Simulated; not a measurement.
# Effect of uniaxial strain ε_xx = −2.40 % on BN

Consider BN in the wurtzite structure (space group P6_3mc, No. 186; a = 2.5545 Å, c = 4.2246 Å). Axes: x lies along a and z along c of the hexagonal cell.

It is then changed as follows: uniaxial strain ε_xx = −2.40 %, all other strain components held at zero; the atoms relax in the strained cell.

Method: PBE (PAW; 420 eV plane waves; no spin-orbit coupling). k-mesh 15×15×8 (Γ-centred); smearing 0.05 eV (Fermi–Dirac).

Volume per atom: 5.83 Å³ (base 5.97 Å³)
Shortest interatomic distance: 1.545 Å (base 1.567 Å)
Energy relative to the base (free energy F): +10 meV/atom
Pressure (mean of the normal stresses, compression positive): 9.54 GPa (base 0.00 GPa)
Band gap: 5.01 eV (base 5.23 eV)
Gap character: indirect, Γ → C₀
Electron mass: 0.31 mₑ along z, 0.50 mₑ across (off the base's special points) (base 0.31 mₑ along c, 0.51 mₑ across (at K))
Hole mass: 0.35 mₑ along x, 1.4 mₑ across (at Γ)
Valence-band top at Γ (three highest levels, from the VBM): 0.00, -0.21, -0.45 eV (base 0.00, 0.00, -0.26 eV)
Stress (xx, yy, zz, yz, xz, xy; compression positive): (23.93, 3.27, 1.42, 0.00, 0.00, 0.00) GPa

Effective masses come from finite differences of ±0.01 Å⁻¹. Stability against distortions was not tested. k-point labels follow each cell's own Brillouin zone.
